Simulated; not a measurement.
## Ti, response to strain

Take Ti in the hcp (Mg type) structure (space group P6_3/mmc, No. 194; a = 2.940 Å, c = 4.654 Å; relaxed with 0.1 eV smearing) as the base. Axes: x lies along a and z along c of the hexagonal cell.

Strains are applied to the cell and any free atomic positions relax.

The values are results of PBE (PAW; 420 eV plane waves; scalar-relativistic without spin-orbit coupling), not measurements.

Candidates:
(a) uniaxial strain ε_xx = +1.00 %
(b) uniaxial strain ε_xx = +2.50 %
(c) uniaxial strain ε_xx = +0.50 %
(d) uniaxial strain ε_xx = +1.50 %
(e) uniaxial strain ε_xx = +2.00 %

Notes on the quantities. energy relative to the base: free energy F.

Order them by energy relative to the base, highest first.

(b) uniaxial strain ε_xx = +2.50 % (+5.2 meV/atom), (e) uniaxial strain ε_xx = +2.00 % (+3.4 meV/atom), (d) uniaxial strain ε_xx = +1.50 % (+1.9 meV/atom), (a) uniaxial strain ε_xx = +1.00 % (+0.9 meV/atom), (c) uniaxial strain ε_xx = +0.50 % (+0.2 meV/atom)

No phonon test of stability was made. All final runs are without spin polarisation.
